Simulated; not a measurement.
Surface energy of the (110) surface of zinc-blende BAs in its 1x1 cell (cut with top plane As + B, bottom plane As + B), outermost plane spacing 1.70 Å in the ideal cut, worked from total energies, which count from the potentials' own zero.

These are PBE (plane waves to 420 eV, PAW) values and carry that method's errors.

Slab: 16 atoms, As8B8, 11.9 Å thick at the start; k 8x5x1, smearing 0.025 eV, dipole-corrected; all atoms relaxed; symmetry of the start imposed; no spin, no spin-orbit, no U.

```tsv
quantity	value
slab, As8B8	-40093.8552 eV
bulk cell, AsB, on the slab's in-plane mesh	-5012.1048 eV
area of one face	16.356 Å²
```

**Question.** What surface energy follows, as the mean over the slab's two faces?

**Answer.** the slab holds N = 8 bulk cells, so E(slab) − N·E(bulk) = 2.983 eV. Divided by 2A = 32.71 Å² this is 91.2 meV/Å², and with 1 eV/Å² = 16.02 J/m², γ = 1.46 J/m².
